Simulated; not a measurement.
**(AlN)3/(GaN)1 wurtzite (0001) superlattice on AlN**

A (0001) superlattice of 3 layers of AlN and 1 of GaN (both in the wurtzite type), in-plane lattice that of AlN; the cell holds Al3N4Ga1.

Level of theory: PBE (plane waves to 420 eV, PAW). Scalar-relativistic, without spin–orbit coupling; PBE gaps are too small against experiment. Its k-point mesh 9×9×3, Fermi–Dirac width 0.01 eV.

period: 10.20 Å
in-plane lattice vector: 3.130 Å
strain of bulk GaN held on this lattice, in plane and along the normal: -2.73 %, then +1.25 %
PBE gap of the superlattice over the mesh and listed points off it: 3.19 eV

```xyz
8
Lattice="3.1302 0.0000 0.0000 -1.5651 2.7108 0.0000 0.0000 0.0000 10.1972" Properties=species:S:1:pos:R:3 pbc="T T T"
Al     0.0000     1.8072    -0.0216
N      0.0000     1.8072     1.8892
Al     1.5651     0.9036     2.4920
N      1.5651     0.9036     4.4016
Al     0.0000     1.8072     5.0018
N      0.0000     1.8072     6.9107
Ga     1.5651     0.9036     7.5993
N      1.5651     0.9036     9.5833
```
